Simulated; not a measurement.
Band offset of SrTiO3/SrZrO3 (001) on SrTiO3 by the potential line-up, from a (001) superlattice of 4 unit cells of SrTiO3 and 4 of SrZrO3 (both in the cubic perovskite type), in-plane lattice that of SrTiO3 strained by +2 %; the cell holds Sr8O24Ti4Zr4 (SrZrO3 held in this type, which need not be the stable form; untilted and non-polar, as the cell's symmetry holds it, where a distortion can lie lower). Offsets are the edge of SrZrO3 less that of SrTiO3.

Methods: PBE (plane waves to 420 eV, PAW); HSE06 (plane waves to 420 eV, PAW). Geometries and values that name no level are of the first. Scalar-relativistic, without spin–orbit coupling; the runs are not spin-polarised; PBE gaps are too small against experiment. Its k-point mesh 6×6×1, Fermi–Dirac width 0.01 eV. HSE06 ran on meshes of its own (5×5×5); its edges and gaps are taken over the mesh and over extra points off it, mostly where PBE has its edges.

```csv
quantity (eV),SrTiO3,SrZrO3
valence edge over the bulk's mean potential (HSE06),4.572,4.937
conduction edge over the same (HSE06),7.743,9.766
```

In the superlattice the mean electrostatic potential energy in SrZrO3 lies -0.544 eV against that in SrTiO3 (PBE).

Task: Work out the offsets and the type of alignment.

Result: Valence: 4.937 − (4.572) + (-0.544) = -0.18 eV. Conduction: 9.766 − (7.743) + (-0.544) = +1.48 eV. The junction is type I (straddling).
